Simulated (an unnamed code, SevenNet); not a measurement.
# Lattice parameter a of VSi2 (hexagonal, P6₂22 or its mirror image P6₄22) at several levels of theory

No measured value is used here. The SevenNet-0 row is for P6₄22 (No. 181), the others for P6₂22 (No. 180). The two are mirror images with the same lattice parameters at any one level.

```tsv
level (code)	value (Å)
SevenNet-0	4.563
LDA (unnamed code)	4.491
PBE (unnamed code)	4.565
PBEsol (unnamed code)	4.523
PBE-D3(BJ) (unnamed code)	4.497
r²SCAN (unnamed code)	4.532
r²SCAN+rVV10 (unnamed code)	4.525
```

The crystal itself was run without spin with LDA, PBE, PBEsol, PBE-D3(BJ), r²SCAN, r²SCAN+rVV10; a magnetic state was not tried in these runs. Cutoffs differ between the levels. The unnamed code's density-functional and Hartree–Fock values are scalar-relativistic unless marked +SOC, with PAW data made under PBE.

Machine-learned potentials (SevenNet-0) are trained on DFT data: a solid inside that data is no test of them.

The unnamed code is a program for electronic structure.
